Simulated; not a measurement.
Take TiAl (space group P4/mmm, No. 123; a = 2.8129 Å, c = 4.0584 Å) as the base. Axes: x, y, z lie along a, b, c of the conventional cell.

All numbers come from r2SCAN (PAW, no SOC).

Strains are applied to the cell and any free atomic positions relax; under biaxial strain the out-of-plane vector relaxes too.

One change was made to it. Results:

```json
[
 {"quantity": "pressure (mean of the normal stresses, compression positive)", "base": "0.0 GPa", "after": "1.0 GPa"}
]
```

### Question
Which of these changes matches the shifts?
A) biaxial strain −2.66 %, plane normal [001], relaxed out of plane
B) biaxial strain +2.58 %, plane normal [001], relaxed out of plane
C) biaxial strain −0.72 %, plane normal [001], relaxed out of plane

### Answer
C, biaxial strain −0.72 %, plane normal [001], relaxed out of plane. For comparison, the pressure in the other runs: biaxial strain +2.58 %, plane normal [001], relaxed out of plane gives -2.9 GPa; biaxial strain −2.66 %, plane normal [001], relaxed out of plane gives 3.8 GPa.

Without a gap, meshes like the base's 16×16×12 leave anisotropic stresses uncertain by several tenths of a GPa, and small strain energies with them. No phonon test of stability was made. All final runs are without spin polarisation.
